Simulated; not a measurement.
Take Lu in the hcp (Mg type) structure (space group P6_3/mmc, No. 194; a = 3.5061 Å, c = 5.4821 Å; relaxed with 0.1 eV smearing) as the base. Axes: x lies along a and z along c of the hexagonal cell.

Level of theory: PBE, without spin-orbit coupling, earlier PAW set.

For the base:

| Item | Value |
|---|---|
| Pressure | 0.0 GPa |
| Shortest interatomic distance | 340.7 pm |

The change: compressive biaxial strain of 0.43 % in the plane normal to [001], as in epitaxy on a mismatched substrate; the out-of-plane cell vector and the atoms relax.

### Question
Predict the new pressure, out-of-plane strain and shortest interatomic distance.

### Answer
The pressure (mean of the normal stresses, compression positive) goes from zero to 0.3 GPa; the out-of-plane strain comes out as +0.21 %; the shortest interatomic distance stays 340.7 pm.

Stability against distortions was not tested.
